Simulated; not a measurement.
A 64-atom cell of As on the B site (broken-bond start) in zinc-blende BAs, charge 0, off equilibrium (a step of a relaxation). Level of theory: PBE, PAW (plane waves to 420 eV). 2×2×2 shifted k-points, no spin polarisation. The relaxation began with the antisite As (atom 1) 0.95 Å off its site, one bond broken, and the other atoms on host sites, with small random moves. Other starts of this defect can end lower.

```
64
Lattice="9.619 0.000 0.000 0.000 0.000 -9.619 0.000 9.619 0.000" Properties=species:S:1:pos:R:3 pbc="T T T"
As    -0.544     0.591     0.531
B      0.040     2.386    -2.433
B      2.449     2.409     0.015
B      2.368     0.004    -2.430
As     1.191     3.590    -1.232
As     1.170     1.208    -3.607
As     3.573     1.208    -1.228
As     3.610     3.602    -3.606
B     -0.007     4.808    -0.002
B      0.016     7.205    -2.454
B      2.406     7.180     0.015
B      2.402     4.813    -2.404
As     1.203     8.427    -1.246
As     1.200     6.005    -3.609
As     3.602     6.009    -1.202
As     3.608     8.420    -3.604
B     -0.006    -0.002    -4.807
B     -0.025     2.418    -7.228
B      2.401     2.401    -4.807
B      2.388    -0.023    -7.221
As     1.198     3.613    -6.009
As     1.366     1.254    -8.367
As     3.597     1.203    -6.011
As     3.609     3.616    -8.411
B      0.010     4.812    -4.813
B      0.016     7.218    -7.165
B      2.411     7.213    -4.803
B      2.403     4.809    -7.218
As     1.190     8.379    -6.011
As     1.172     5.996    -8.413
As     3.611     6.017    -6.017
As     3.615     8.424    -8.455
B      4.804     0.007    -0.006
B      4.813     2.402    -2.405
B      7.237     2.443     0.001
B      7.187    -0.042    -2.452
As     6.006     3.619    -1.201
As     6.007     1.208    -3.616
As     8.308     1.319    -1.346
As     8.414     3.615    -3.609
B      4.805     4.811    -0.001
B      4.806     7.218    -2.398
B      7.229     7.200    -0.054
B      7.218     4.814    -2.400
As     6.014     8.436    -1.177
As     6.019     6.016    -3.607
As     8.448     5.988    -1.202
As     8.424     8.425    -3.644
B      4.802    -0.006    -4.811
B      4.815     2.403    -7.217
B      7.214     2.408    -4.812
B      7.162     0.001    -7.208
As     6.019     3.603    -6.013
As     6.040     1.185    -8.422
As     8.447     1.189    -6.006
As     8.445     3.612    -8.441
B      4.814     4.805    -4.811
B      4.811     7.211    -7.215
B      7.210     7.211    -4.810
B      7.210     4.812    -7.215
As     6.007     8.418    -6.009
As     6.017     6.014    -8.419
As     8.404     6.011    -6.009
As     8.362     8.310    -8.350
```

Problem. Which atoms (counted from 1) feel the largest forces, and how much energy is released by the end of this relaxation?

Solution. 
```tsv
atom	Fx	Fy	Fz	size (eV/Å)
As64	-1.63	-3.06	1.42	3.75
As39	-1.22	0.74	-3.37	3.66
As22	2.52	1.80	1.73	3.55
B18	0.97	0.04	0.44	1.06
```
Relaxation lowers the energy by 2.40 eV.
